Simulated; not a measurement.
Cell of (Si)4/(GaP)2 zinc blende (110) superlattice on Si, relaxed at this level with a, b, angles of the cell held:

```yaml
crystal:
  lattice:
    - [3.86904, 0.00000, 0.00000]
    - [0.00000, 5.46735, 0.00000]
    - [0.00000, 0.00000, 11.64852]
  atoms:
    - { symbol: Si, position: [0.00000, 0.99481, 0.00068] }
    - { symbol: Si, position: [0.50000, 0.24306, 0.00008] }
    - { symbol: Si, position: [0.50000, 0.48674, 0.16771] }
    - { symbol: Si, position: [0.00000, 0.73625, 0.16418] }
    - { symbol: Si, position: [0.00000, 0.98674, 0.33022] }
    - { symbol: Si, position: [0.50000, 0.23625, 0.33376] }
    - { symbol: Si, position: [0.50000, 0.49481, 0.49725] }
    - { symbol: Si, position: [0.00000, 0.74306, 0.49785] }
    - { symbol: Ga, position: [0.00000, 0.01562, 0.66250] }
    - { symbol: P, position: [0.50000, 0.27352, 0.66389] }
    - { symbol: Ga, position: [0.50000, 0.51562, 0.83544] }
    - { symbol: P, position: [0.00000, 0.77352, 0.83405] }
```

All values below come from PBE (plane waves to 420 eV, PAW). Scalar-relativistic, without spin–orbit coupling. Its k-point mesh 6×5×2, Fermi–Dirac width 0.01 eV.

Give the plane-averaged electrostatic potential energy of an electron along the normal (the smooth PAW potential), about its mean over the cell.


```csv
z (Å),V (eV)
0.000,-4.53
0.146,-4.11
0.437,-1.08
0.582,0.97
0.728,2.75
1.019,3.83
1.165,3.14
1.310,1.56
1.602,-2.38
1.747,-3.80
1.893,-4.48
2.184,-3.24
2.330,-1.55
2.475,0.48
2.767,3.59
2.912,3.91
3.058,3.46
3.349,0.14
3.495,-1.86
3.640,-3.46
3.931,-4.42
4.077,-3.61
4.223,-2.09
4.514,1.87
4.659,3.32
4.805,3.86
5.096,2.50
5.242,0.63
5.387,-1.40
5.679,-4.24
5.824,-4.52
6.115,-2.54
6.261,-0.63
6.407,1.43
6.698,3.93
6.844,3.87
6.989,3.02
7.280,-0.04
7.426,-1.45
7.572,-2.39
7.863,-2.48
8.008,-1.62
8.154,-0.24
8.445,3.06
8.591,4.17
8.736,4.52
9.028,2.81
9.173,1.16
9.319,-0.50
9.610,-2.57
9.756,-2.73
9.901,-2.27
10.192,0.23
10.338,1.84
10.484,3.21
10.775,3.86
10.920,2.89
11.066,1.10
11.357,-2.81
11.503,-4.07
```
